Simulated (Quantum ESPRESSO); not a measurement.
# One base run on CaZnF4 (I4_1/a, 12 atoms in the cell) and variants with one to three settings moved

```
CELL_PARAMETERS angstrom
      2.66150    -2.66150     5.50600
      2.66150     2.66150     5.50600
     -2.66150    -2.66150     5.50600
ATOMIC_POSITIONS crystal
  Zn 0.00000 0.00000 0.00000
  Zn 0.50000 0.25000 0.75000
  F  0.57500 0.35700 0.25200
  F  0.39500 0.18200 0.10700
  F  0.42500 0.82700 0.93200
  F  0.60500 0.50200 0.57700
  F  0.92500 0.89300 0.49800
  F  0.10500 0.06800 0.64300
  F  0.07500 0.42300 0.81800
  F  0.89500 0.74800 0.17300
  Ca 0.00000 0.50000 0.50000
  Ca 0.50000 0.75000 0.25000
```

Base run A: LDA (PZ), GBRV 1.5 ultrasoft (LDA) pseudopotentials run with Quantum ESPRESSO, self-consistent single point.

Its settings: ecutwfc = 50 Ry; ecutrho = 250 Ry; occupations = smearing; smearing = gauss; degauss = 0.0036749 Ry; potentials = {Zn: zn_lda_v1.uspp.F.UPF, F: f_lda_v1.4.uspp.F.UPF, Ca: ca_lda_v1.uspp.F.UPF}; K_POINTS = automatic 4 4 4 1 1 1; conv_thr = 1e-09 Ry.

The starting cell comes from a database of published, mostly measured structures (it also holds non-ambient and calculated ones), without a prior relaxation at this level. In the base run, with a pressure of about -7 GPa the cell is away from its equilibrium volume at this level. The shifted mesh does not hold Γ, so a gap read on it misses any band edge there.

ΔF is the free energy per atom less that of run A. A dash stands where there is no value to compare (another energy zero or no entropy term, no result, no spin, no clean gap, or a mesh too coarse for one). Total energies depend on the potentials, the functional and any Hubbard or dispersion term, so they are compared only between runs that share all of them.

Runs:
- B: lattice scaled by 1.03
- C: K_POINTS: automatic 4 4 4 1 1 1 → automatic 3 3 3 1 1 1
- D: nosym: default → true
- E: ecutrho: 250 Ry → 500 Ry
- F: occupations: smearing → tetrahedra; smearing: gauss → default; degauss: 0.0036749 Ry → default
- G: mixing_ndim: default → 6
- H: ecutwfc: 50 Ry → 85 Ry; ecutrho: 250 Ry → default; pseudopotentials: {Zn: zn_lda_v1.uspp.F.UPF, F: f_lda_v1.4.uspp.F.UPF, Ca: ca_lda_v1.uspp.F.UPF} → {Zn: Zn.upf, F: F.upf, Ca: Ca.upf} [PseudoDojo standard norm-conserving, LDA (PW92)]

| run | ΔF (meV/atom) | pressure (GPa) | largest force (eV/Å) | gap on the mesh (eV) | k-points |
|---|---|---|---|---|---|
| A | 0.00 | -6.69 | 0.238 | 5.205 | 12 |
| B | 71.9 | -12.29 | 0.448 | 4.852 | 12 |
| C | 0.02 | -6.71 | 0.238 | 5.311 | 6 |
| D | 0.00 | -6.70 | 0.238 | 5.205 | 32 |
| E | -0.04 | -6.69 | 0.237 | 5.205 | 12 |
| F | 0.00 | -6.69 | 0.238 | 5.205 | 12 |
| G | 0.00 | -6.69 | 0.238 | 5.205 | 12 |
| H | – | -7.04 | 0.277 | 5.278 | 12 |

Run H against A: The pressure goes from -6.69 to -7.04 GPa, the largest force goes from 0.238 to 0.277 eV/Å and the gap on the mesh goes from 5.205 to 5.278 eV.

Run B against A: The free energy rises by 71.9 meV/atom, the pressure goes from -6.69 to -12.29 GPa, the largest force goes from 0.238 to 0.448 eV/Å and the gap on the mesh goes from 5.205 to 4.852 eV.

Run C against A: The free energy stays essentially unchanged (within 1 meV/atom), the pressure moves little (-6.69 to -6.71 GPa), the largest force stays at 0.238 eV/Å and the gap on the mesh goes from 5.205 to 5.311 eV.
